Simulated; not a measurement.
Start from MgSe in the rock salt structure (space group Fm-3m, No. 225; a = 5.3913 Å). Axes: x, y, z lie along the cube axes.

Calculations: LDA, no spin-orbit coupling.

Strains are applied to the cell and any free atomic positions relax; under biaxial strain the out-of-plane vector relaxes too.

One change was made to it. Results:

```
quantity                          base    after
-----------------------------  -------  -------
band gap                       1.72 eV  1.62 eV
shortest interatomic distance  2.696 Å  2.642 Å
```

Problem. Which change produced these results?
(A) biaxial strain +0.50 %, plane normal [001], relaxed out of plane
(B) biaxial strain −1.50 %, plane normal [001], relaxed out of plane
(C) biaxial strain −3.00 %, plane normal [001], relaxed out of plane
(D) biaxial strain −2.00 %, plane normal [001], relaxed out of plane

Solution. D, biaxial strain −2.00 %, plane normal [001], relaxed out of plane. For comparison, the shortest interatomic distance in the other runs: biaxial strain −3.00 %, plane normal [001], relaxed out of plane gives 2.615 Å; biaxial strain +0.50 %, plane normal [001], relaxed out of plane gives 2.689 Å; biaxial strain −1.50 %, plane normal [001], relaxed out of plane gives 2.655 Å.

Stability against distortions was not tested.
